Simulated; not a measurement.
**MgI2, response to strain**

Start from MgI2 in the CdI2 type structure (space group P-3m1, No. 164; a = 4.124 Å, c = 6.831 Å; layered, stacked along the Cartesian z axis).

Strains are applied to the cell and any free atomic positions relax.

Computed with PBE-D3(BJ) (PAW, spin-orbit coupling left out).

Candidates:
(a) isotropic strain +3.00 %
(b) isotropic strain +2.00 %
(c) isotropic strain +1.00 %

Notes on the quantities. energy relative to the base: free energy F.

Order them by energy relative to the base, lowest first.

(c) isotropic strain +1.00 % (+1.7 meV/atom), (b) isotropic strain +2.00 % (+6.6 meV/atom), (a) isotropic strain +3.00 % (+14 meV/atom)

Whether these cells are dynamically stable was not tested.
